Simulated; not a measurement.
Start of a relaxation of cubic SrTiO3 (1 1 0) on zinc-blende GaAs (1 1 0) (film strained to the substrate, started from cuts of the bulks and a machine-learned relaxation; slabs As8Ga8 and Sr4Ti4O10, which can lie off the formulas), prepared with a machine-learned potential:

```yaml
crystal:
  lattice:
    - [4.06279, 0.00000, 0.14582]
    - [4.06279, 5.74566, 0.18132]
    - [4.02594, 2.56224, 27.52162]
  atoms:
    - { symbol: As, position: [0.74717, 0.24036, 0.03134] }
    - { symbol: As, position: [0.59051, 0.72456, 0.11835] }
    - { symbol: As, position: [0.48551, 0.19574, 0.19081] }
    - { symbol: As, position: [0.41311, 0.65852, 0.26775] }
    - { symbol: As, position: [0.35645, 0.12629, 0.34025] }
    - { symbol: As, position: [0.30158, 0.58169, 0.41844] }
    - { symbol: As, position: [0.21050, 0.04618, 0.48933] }
    - { symbol: As, position: [0.12689, 0.48237, 0.57779] }
    - { symbol: Ga, position: [0.84418, 0.97390, 0.11737] }
    - { symbol: Ga, position: [0.00596, 0.43705, 0.06166] }
    - { symbol: Ga, position: [0.66133, 0.91161, 0.26579] }
    - { symbol: Ga, position: [0.72630, 0.44376, 0.19462] }
    - { symbol: Ga, position: [0.55008, 0.84010, 0.41272] }
    - { symbol: Ga, position: [0.59914, 0.37716, 0.34377] }
    - { symbol: Ga, position: [0.47890, 0.68279, 0.54022] }
    - { symbol: Ga, position: [0.46480, 0.28841, 0.49270] }
    - { symbol: Sr, position: [0.28538, 0.69453, 0.66119] }
    - { symbol: Ti, position: [0.29169, 0.18883, 0.65939] }
    - { symbol: O, position: [0.81579, 0.16850, 0.65820] }
    - { symbol: Sr, position: [0.71659, 0.14241, 0.75809] }
    - { symbol: Ti, position: [0.71910, 0.64274, 0.75611] }
    - { symbol: O, position: [0.01908, 0.40650, 0.70378] }
    - { symbol: O, position: [0.54028, 0.89311, 0.69901] }
    - { symbol: O, position: [0.22054, 0.64221, 0.75538] }
    - { symbol: Sr, position: [0.14540, 0.59806, 0.85222] }
    - { symbol: Ti, position: [0.14235, 0.09715, 0.85454] }
    - { symbol: O, position: [0.42789, 0.87432, 0.80435] }
    - { symbol: O, position: [0.92663, 0.37345, 0.80598] }
    - { symbol: O, position: [0.64158, 0.09735, 0.85538] }
    - { symbol: Sr, position: [0.57742, 0.03664, 0.95095] }
    - { symbol: Ti, position: [0.57329, 0.54692, 0.95101] }
    - { symbol: O, position: [0.85004, 0.32457, 0.90802] }
    - { symbol: O, position: [0.33124, 0.83907, 0.90971] }
    - { symbol: O, position: [0.04546, 0.57256, 0.95170] }
```

Method: PBE (plane waves to 420 eV, PAW). No spin–orbit coupling; the runs are not spin-polarised. Its k-point mesh 7×4×1, Fermi–Dirac width 0.05 eV.

Held fixed: cell quantities a, b, gamma; free forces relaxed under 0.04 eV/Å.

**Question.** What does it relax into, and how much energy is released?

**Answer.** The energy falls by 0.778 eV, and the end has space group P1.

```yaml
crystal:
  lattice:
    - [4.05939, -0.00019, 0.22110]
    - [4.06131, 5.74557, 0.21415]
    - [4.53693, 2.36105, 27.39613]
  atoms:
    - { symbol: As, position: [0.74196, 0.20435, 0.03659] }
    - { symbol: As, position: [0.62517, 0.70590, 0.11383] }
    - { symbol: As, position: [0.54221, 0.17480, 0.19020] }
    - { symbol: As, position: [0.46133, 0.64453, 0.26478] }
    - { symbol: As, position: [0.38073, 0.11329, 0.33968] }
    - { symbol: As, position: [0.30175, 0.57907, 0.41555] }
    - { symbol: As, position: [0.23781, 0.02556, 0.49424] }
    - { symbol: As, position: [0.17057, 0.46760, 0.57919] }
    - { symbol: Ga, position: [0.87376, 0.95336, 0.11639] }
    - { symbol: Ga, position: [0.98122, 0.45236, 0.04519] }
    - { symbol: Ga, position: [0.71131, 0.89311, 0.26566] }
    - { symbol: Ga, position: [0.79216, 0.42444, 0.19038] }
    - { symbol: Ga, position: [0.54942, 0.83187, 0.41517] }
    - { symbol: Ga, position: [0.63073, 0.36207, 0.34041] }
    - { symbol: Ga, position: [0.61744, 0.59686, 0.52774] }
    - { symbol: Ga, position: [0.48344, 0.28411, 0.49137] }
    - { symbol: Sr, position: [0.31719, 0.68896, 0.65961] }
    - { symbol: Ti, position: [0.28967, 0.19232, 0.66080] }
    - { symbol: O, position: [0.84091, 0.17915, 0.65848] }
    - { symbol: Sr, position: [0.68787, 0.16499, 0.75896] }
    - { symbol: Ti, position: [0.70163, 0.66143, 0.75652] }
    - { symbol: O, position: [0.03745, 0.39994, 0.70803] }
    - { symbol: O, position: [0.57595, 0.88595, 0.69423] }
    - { symbol: O, position: [0.20686, 0.65934, 0.75549] }
    - { symbol: Sr, position: [0.09899, 0.62494, 0.85047] }
    - { symbol: Ti, position: [0.09027, 0.12464, 0.85588] }
    - { symbol: O, position: [0.38931, 0.90423, 0.80352] }
    - { symbol: O, position: [0.87951, 0.40579, 0.80951] }
    - { symbol: O, position: [0.59080, 0.12191, 0.85756] }
    - { symbol: Sr, position: [0.50838, 0.06719, 0.94985] }
    - { symbol: Ti, position: [0.49281, 0.57385, 0.95601] }
    - { symbol: O, position: [0.78846, 0.34104, 0.91342] }
    - { symbol: O, position: [0.28853, 0.84314, 0.91204] }
    - { symbol: O, position: [0.94654, 0.59737, 0.97116] }
```
